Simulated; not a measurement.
**A computed series for K: response to strain**

Take K in the bcc (W type) structure (space group Im-3m, No. 229; a = 5.2146 Å; relaxed with 0.1 eV smearing) as the base.

Strains are applied to the cell and any free atomic positions relax.

All numbers come from PBEsol (PAW, scalar-relativistic without spin-orbit coupling).

Notes on the quantities. energy relative to the base: free energy F.

| change | volume per atom | energy relative to the base | pressure |
|---|---|---|---|
| base | 70.90 Å³ | 0 meV/atom | 0.0 GPa |
| isotropic strain −3.00 % | 64.71 Å³ | +7.6 meV/atom | 0.4 GPa |
| isotropic strain −2.00 % | 66.73 Å³ | +3.4 meV/atom | 0.3 GPa |
| isotropic strain −1.50 % | 67.76 Å³ | +1.9 meV/atom | 0.2 GPa |
| isotropic strain −1.00 % | 68.79 Å³ | +0.9 meV/atom | 0.1 GPa |
| isotropic strain −0.50 % | 69.84 Å³ | +0.3 meV/atom | 0.1 GPa |
| isotropic strain +0.50 % | 71.97 Å³ | +0.1 meV/atom | 0.0 GPa |
| isotropic strain +1.00 % | 73.05 Å³ | +0.6 meV/atom | -0.1 GPa |
| isotropic strain +1.50 % | 74.14 Å³ | +1.4 meV/atom | -0.1 GPa |
| isotropic strain +2.00 % | 75.24 Å³ | +2.5 meV/atom | -0.2 GPa |

Whether these cells are dynamically stable was not tested.
